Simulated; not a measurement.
Input of the mobility step, PBE, finite-displacement electron-phonon coupling, linearised Boltzmann equation, Si (Fd-3m). Condition of this run: supercell 5x5x5, k mesh 10x10x10.

Input:
```
crystal:
  lattice:
    - [0.0, 2.7350983569, 2.7350983569]
    - [2.7350983569, 0.0, 2.7350983569]
    - [2.7350983569, 2.7350983569, 0.0]
  atoms:
    - { symbol: Si, position: [0.0, 0.0, 0.0] }
    - { symbol: Si, position: [0.25, 0.25, 0.25] }
kpoints:
  mp_grid: { grid: [10, 10, 10] }
hamiltonian:
  xc: pbe
  pseudopotentials: { kind: paw }
scf:
  occupations: { method: fixed }
phonons:
  supercell: [5, 5, 5]
  carrier_mobility: { temperatures: [150, 200, 250, 300, 350, 400, 500, 600] }
```

An excerpt of its output:

```
--- Carrier mobility (electrons): potentials and phonons of a 5×5×5 supercell ---
  scattering by the run's harmonic phonons alone; scattering by impurities, by other carriers and their screening is left out, and so is spin–orbit coupling
  band edge at 6.6123 eV
  valley at (0.0000 0.4184 0.4184), 6 points alike, 0.00 meV above the edge
  a displaced site's charge and quadrupole, each over the dielectric constant: up to 0.000 e and 0.565 e·Å; the charges' sum missed by 0.034 e
  the run chose the mesh 98×98×98 (1.5 steps from a valley's bottom to the thermal energy of 150 K, as the couplings on a denser one leave too little of the memory); type phonons.carrier_mobility.mesh for another
  mobility, cm²/(V·s), of a tensor a third of its trace; what the velocities' spread within the cells of the mesh adds; mean energy transported, in kT; Lorenz number, in (k/e)²:
           mesh  steps/k_T     T (K)         cm⁻³     solution         MRTA        SERTA  in cells    energy    Lorenz
       98×98×98       1.48    150.00          few     6.4338e3     6.4055e3     6.1367e3    7.62 %     1.803     1.337
       98×98×98       1.71    200.00          few     3.3966e3     3.3855e3     3.2607e3    5.83 %     1.727     1.219
       98×98×98       1.91    250.00          few     2.0310e3     2.0259e3     1.9604e3    4.80 %     1.676     1.211
       98×98×98       2.09    300.00          few     1.3318e3     1.3292e3     1.2909e3    4.12 %     1.644     1.241
       98×98×98       2.26    350.00          few     9.3396e2     9.3250e2     9.0820e2    3.64 %     1.625     1.280
       98×98×98       2.41    400.00          few     6.8821e2     6.8731e2     6.7090e2    3.28 %     1.612     1.321
       98×98×98       2.70    500.00          few     4.1478e2     4.1437e2     4.0584e2    2.76 %     1.602     1.402
       98×98×98       2.96    600.00          few     2.7515e2     2.7493e2     2.6995e2    2.40 %     1.603     1.480
       49×49×49       0.74    150.00          few     6.7238e3     6.6963e3     6.6099e3   28.76 %     1.760     1.324
       49×49×49       0.85    200.00          few     3.4779e3     3.4670e3     3.4176e3   22.80 %     1.701     1.218
       49×49×49       0.95    250.00          few     2.0587e3     2.0537e3     2.0250e3   19.07 %     1.659     1.213
       49×49×49       1.05    300.00          few     1.3430e3     1.3404e3     1.3225e3   16.50 %     1.633     1.243
       49×49×49       1.13    350.00          few     9.3909e2     9.3764e2     9.2566e2   14.62 %     1.617     1.282
       49×49×49       1.21    400.00          few     6.9075e2     6.8987e2     6.8143e2   13.18 %     1.607     1.322
       49×49×49       1.35    500.00          few     4.1554e2     4.1514e2     4.1047e2   11.12 %     1.599     1.402
       49×49×49       1.48    600.00          few     2.7541e2     2.7520e2     2.7235e2    9.70 %     1.600     1.480
  SERTA leaves out what is scattered into a state
  not converged in the mesh: from the mesh of half the divisions the mobility moves by up to 4.51 %; 7.6 % of it stand in the velocities' spread within the cells; MRTA moves by up to 4.54 %
  the changes of the potential over all sites missed a rigid shift's by 0.01 % (the site terms' by 0.11 %)
  the long waves of the potentials, up to 0.398 1/Å, are read off 3 elongated supercells
  the phonons are corrected at the wavevectors of the elongated supercells: the repeat alone misses a frequency there by up to 3.41 %, and what leaves one of them out by up to 2.30 %
```

Scattering by harmonic phonons alone: no impurities, screening or carrier-carrier scattering, bands fixed at 0 K. From a coarser fine mesh the values given move by up to 5 %. The mesh was bound by memory.
